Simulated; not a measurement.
# What pressure 7 GPa does to WSe2

Consider WSe$_{2}$ in the 2H-MoS2 type structure (space group P6_3/mmc, No. 194; a = 3.231 Å, c = 12.411 Å; layered, stacked along the Cartesian z axis).

Now apply this change: a hydrostatic pressure of 7 GPa.

Calculations: PBEsol-D3(BJ) (PAW, no spin-orbit coupling). Settings: 12×12×3 k-points, 0.05 eV Fermi–Dirac smearing.

- Density = 10.90 g/cm³ (base 10.12 g/cm³)
- Lattice parameter a = 3.170 Å (base 3.231 Å)
- c/a ratio = 3.775 (base 3.842)
- Shortest interatomic distance = 2.490 Å (base 2.511 Å)
- Enthalpy H = E + PV relative to the base's energy = +0.78 eV/atom
- Band gap = 0.40 eV (base 0.67 eV)
- Gap character = indirect, Γ → K–Γ (47 % along) (base indirect, Γ → K–Γ (47 % along))
- Smallest direct gap = 1.23 eV (base 1.65 eV)
- Mean gap deformation potential ΔEg/Δln V = +3.6 eV
- Hole mass = 2.5 mₑ along c, 0.46 mₑ across (at Γ) (base 1.5 mₑ along c, 0.60 mₑ across (at Γ))
- Valence-band top at Γ (three highest levels, from the VBM) = 0.00, -0.50, -1.47 eV (base 0.00, -0.78, -1.48 eV)

Cost of the whole job for the changed cell (relaxation, final SCF and bands): very roughly 100 core-seconds.

Spin-orbit coupling, missing from the scalar runs, can matter with W. Load acts through the strain it causes; cell and atoms are relaxed under it. Effective masses come from finite differences of ±0.01 Å⁻¹. Stability against distortions was not tested. No other phases were tried under pressure.
